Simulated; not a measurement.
Surface energy of the (110) surface of rock-salt PbTe in its 1x1 cell (cut with top plane Pb + Te, bottom plane Pb + Te), outermost plane spacing 2.32 Å in the ideal cut, worked from total energies, which count from the potentials' own zero.

Method: RPBE, at the PBE geometry (plane waves to 420 eV, PAW).

Slab: 12 atoms, Pb6Te6, 11.6 Å thick at the start; k 6x4x1, smearing 0.025 eV, dipole-corrected; single point; on the structure that PBE left under its start's symmetry; no spin, no spin-orbit, no U.

| quantity | value |
|---|---|
| slab, Pb6Te6 | -113467.5442 eV |
| bulk cell, PbTe, on the slab's in-plane mesh | -18911.3365 eV |
| area of one face | 30.534 Å² |

What surface energy follows, as the mean over the slab's two faces?

the slab holds N = 6 bulk cells, so E(slab) − N·E(bulk) = 0.475 eV. Divided by 2A = 61.07 Å² this is 7.8 meV/Å², and with 1 eV/Å² = 16.02 J/m², γ = 0.12 J/m².
